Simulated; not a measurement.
Response to strain in GaN

Consider GaN in the zinc blende structure (space group F-43m, No. 216).

```yaml
crystal:
  lattice:
    - [0.00000, 2.27440, 2.27440]
    - [2.27440, 0.00000, 2.27440]
    - [2.27440, 2.27440, 0.00000]
  atoms:
    - { symbol: N, position: [0.75000, 0.75000, 0.75000] }
    - { symbol: Ga, position: [0.00000, 0.00000, 0.00000] }
```

Cartesian axes are those of the cell as printed.

Strains are applied to the cell and any free atomic positions relax; under biaxial strain the out-of-plane vector relaxes too.

Levels (PAW, earlier PAW set): PBE (420 eV, spin-orbit coupling left out); r2SCAN (500 eV, no spin-orbit coupling); HSE06 (420 eV, no spin-orbit coupling); PBE+SOC (420 eV, spin-orbit coupling included); HSE06+SOC (420 eV, spin-orbit coupling included).

Band gaps by level, all at the geometries relaxed with PBE:

```json
[
 {"case": "base", "PBE": "1.54 eV", "r2SCAN": "1.94 eV", "HSE06": "2.75 eV", "PBE+SOC": "1.54 eV", "HSE06+SOC": "2.74 eV"},
 {"case": "biaxial strain −1.06 %, plane normal [001], relaxed out of plane", "PBE": "1.57 eV", "r2SCAN": "1.98 eV", "HSE06": "2.79 eV", "PBE+SOC": "1.57 eV", "HSE06+SOC": "2.79 eV"},
 {"case": "biaxial strain +0.59 %, plane normal [001], relaxed out of plane", "PBE": "1.47 eV", "r2SCAN": "1.87 eV", "HSE06": "2.67 eV", "PBE+SOC": "1.47 eV", "HSE06+SOC": "2.67 eV"},
 {"case": "uniaxial strain ε_xx = +0.53 %", "PBE": "1.50 eV", "r2SCAN": "1.90 eV", "HSE06": "2.70 eV", "PBE+SOC": "1.50 eV", "HSE06+SOC": "2.70 eV"},
 {"case": "uniaxial strain ε_xx = +1.91 %", "PBE": "1.39 eV", "r2SCAN": "1.78 eV", "HSE06": "2.58 eV", "PBE+SOC": "1.39 eV", "HSE06+SOC": "2.57 eV"},
 {"case": "tensor shear ε_xz = −3.02 %", "PBE": "1.28 eV", "r2SCAN": "1.67 eV", "HSE06": "2.49 eV", "PBE+SOC": "1.28 eV", "HSE06+SOC": "2.49 eV"}
]
```

Single points use the geometry relaxed with PBE. The spin-orbit shifts are approximate. No phonon test of stability was made. This is not the structure that GaN has at room temperature and ambient pressure.
